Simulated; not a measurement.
# A computed series for hypothetical P6_3/mmc PbS: pressure series

The parent structure is PbS (space group P6_3/mmc, No. 194; a = 4.9507 Å, c = 5.9159 Å; a hypothetical phase, not in the database extracts checked).

Cell and atoms are relaxed at each pressure.

Calculations: Kohn–Sham DFT with the PBEsol functional, run with PAW and 420 eV plane waves, no spin-orbit coupling.

Computed cases, in order: pressure −2 GPa; pressure −1 GPa; 0 GPa (base); pressure 3 GPa; pressure 7 GPa; pressure 15 GPa; pressure 30 GPa; pressure 50 GPa; pressure 75 GPa.

Problem. Between which two neighbouring cases does the band gap open or close?

Solution. Between pressure 15 GPa (0.66 eV) and pressure 30 GPa (zero). The whole series: pressure −2 GPa: 1.36 eV; pressure −1 GPa: 1.33 eV; 0 GPa (base): 1.29 eV; pressure 3 GPa: 1.18 eV; pressure 7 GPa: 1.04 eV; pressure 15 GPa: 0.66 eV; pressure 30 GPa: zero; pressure 50 GPa: zero; pressure 75 GPa: zero.

A case with no gap was solved on a k-mesh chosen for an insulator, which is coarse for it. With Pb present, leaving out spin-orbit coupling can change the band edges. Load acts through the strain it causes; cell and atoms are relaxed under it. No symmetry-breaking start was tried for the cases under pressure, and dynamical stability is untested. Competing phases were not computed, and the real material may leave this structure well within this range. The base started in P6_3mc and relaxed to P6_3/mmc at this level. All final runs are without spin polarisation. A zero or small gap at this level can be the functional's error rather than a property of the material.
